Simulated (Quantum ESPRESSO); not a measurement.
Checking a run of Quantum ESPRESSO on YMg14Ga (P-6m2, 16 atoms in the cell). The aim is a self-consistent single point with DFT, PBEsol, plane waves, SSSP 1.1.2 efficiency (PBE) pseudopotentials.

Cell that was meant: a = 6.4185 Å, b = 6.4185 Å, c = 10.3495 Å, α = 90.00°, β = 90.00°, γ = 120.00°.

Part of the input:

```fortran
Mg    0.165120000    0.834880000    0.741080000
Mg    0.669760000    0.834880000    0.258920000
Mg    0.165120000    0.330240000    0.741080000
Mg    0.666667000    0.333333000    0.240750000
Mg    0.666667000    0.333333000    0.759250000
Ga    0.000000000    0.000000000    0.500000000
K_POINTS automatic
3 3 2  1 1 1
CELL_PARAMETERS angstrom
   6.420000000     0.000000000     0.000000000
  -3.210000000     5.560000000     0.000000000
   0.000000000     0.000000000    10.350000000
```

Log, with long lists cut:

```
     file Mg.pbe-n-kjpaw_psl.0.3.0.UPF: wavefunction(s)  3S renormalized
   [... lines left out ...]
        k(    3) = (   0.1666667  -0.0962230   0.1550725), wk =   0.4444444
        k(    4) = (  -0.5000000  -0.0962230   0.1550725), wk =   0.4444444
        k(    5) = (  -0.5000000  -0.8660072   0.1550725), wk =   0.2222222

     Dense  grid:   557989 G-vectors     FFT dimensions: (  96,  96, 150)

     Smooth grid:   197187 G-vectors     FFT dimensions: (  72,  72, 108)

     Initial potential from superposition of free atoms

     starting charge      51.9796, renormalised to      52.0000

     negative rho (up, down):  4.363E-02 0.000E+00
     Self-consistent Calculation

     iteration #  1     ecut=    70.00 Ry     beta= 0.70

---- Real-time Memory Report at c_bands before calling an iterative solver
          1841 MiB given to the printing process from OS
           382 MiB allocation reported by mallinfo(arena+hblkhd)
------------------

     negative rho (up, down):  4.093E-02 0.000E+00

     total energy              =    -820.16344030 Ry
     estimated scf accuracy    <       0.93982635 Ry

     iteration #  2     ecut=    70.00 Ry     beta= 0.70

   [... lines left out ...]
           512 MiB allocation reported by mallinfo(arena+hblkhd)
------------------

     negative rho (up, down):  4.308E-02 0.000E+00

     total energy              =    -820.85777790 Ry
     estimated scf accuracy    <          3.4E-10 Ry

     iteration # 20     ecut=    70.00 Ry     beta= 0.70

---- Real-time Memory Report at c_bands before calling an iterative solver
          2060 MiB given to the printing process from OS
           512 MiB allocation reported by mallinfo(arena+hblkhd)
------------------

     negative rho (up, down):  4.308E-02 0.000E+00
     End of self-consistent calculation

     the Fermi energy is     4.3829 ev

!    total energy              =    -820.85777790 Ry
     estimated scf accuracy    <          1.9E-11 Ry
     smearing contrib. (-TS)   =      -0.00378633 Ry
     internal energy E=F+TS    =    -820.85399157 Ry

      -> PAW hartree energy AE =     151.39294525 Ry
      -> PAW hartree energy PS =    -149.20942769 Ry
      -> PAW xc energy AE      =    -592.35433861 Ry
      -> PAW xc energy PS      =      55.46925572 Ry
      -> total E_H with PAW    =     122.80887515 Ry
      -> total E_XC with PAW   =    -618.42677648 Ry

     convergence has been achieved in  20 iterations

     negative rho (up, down):  4.308E-02 0.000E+00

     Forces acting on atoms (cartesian axes, Ry/au):

   [... lines left out ...]
     Total force =     0.007517     Total SCF correction =     0.000001
   [... lines left out ...]

     negative rho (up, down):  4.308E-02 0.000E+00
          total   stress  (Ry/bohr**3)                   (kbar)     P=       -7.32
  -0.00004458   0.00000000   0.00000000           -6.56        0.00        0.00
   0.00000000  -0.00003090  -0.00000000            0.00       -4.55       -0.00
   0.00000000  -0.00000000  -0.00007389            0.00       -0.00      -10.87

   JOB DONE.
```

### Question
Is anything amiss in this input, and did it matter?

### Answer
The run is not sound. The fault is the cell typed to 2 decimals: it is no longer exactly hexagonal, so the code finds 4 symmetry operations instead of 12 and uses 5 k-points instead of 4. The coarse, shifted k-mesh itself lacks the hexagonal symmetry. With all 12 operations the forces and stress are symmetrised; with 4 the mesh's bias shows in them, which matters more here than the tiny change of the cell. To fix it, type the cell with more digits. The run converged in 20 iterations without an error; against the sound input the free energy is nearly the same (within 1 meV/atom), the pressure moves little (-0.71 to -0.73 GPa) and the largest force goes from 0.056 to 0.061 eV/Å.

The sound input it was made from differs as follows (other fixes are possible):
```diff
-Mg    0.666667000    0.333333000    0.240750000
-Mg    0.666667000    0.333333000    0.759250000
+Mg    0.666666667    0.333333333    0.240750000
+Mg    0.666666667    0.333333333    0.759250000
-   6.420000000     0.000000000     0.000000000
-  -3.210000000     5.560000000     0.000000000
-   0.000000000     0.000000000    10.350000000
+   6.418524093     0.000000000     0.000000000
+  -3.209262047     5.558604919     0.000000000
+   0.000000000     0.000000000    10.349484000
```

With that input, the run converged in 20 iterations: free energy E − TS -11168.3402 eV; Fermi level (on the code's own zero) 4.39 eV; pressure -0.71 GPa; largest force (vector length) 0.056 eV/Å (DFT, PBEsol, plane waves, SSSP 1.1.2 efficiency (PBE) pseudopotentials).

On the sound input: the starting cell comes from a database of computed structures (which also holds hypothetical and non-ambient phases and stackings), without a prior relaxation at this level. Its lattice was rescaled by a random factor within 2.5 % of one.
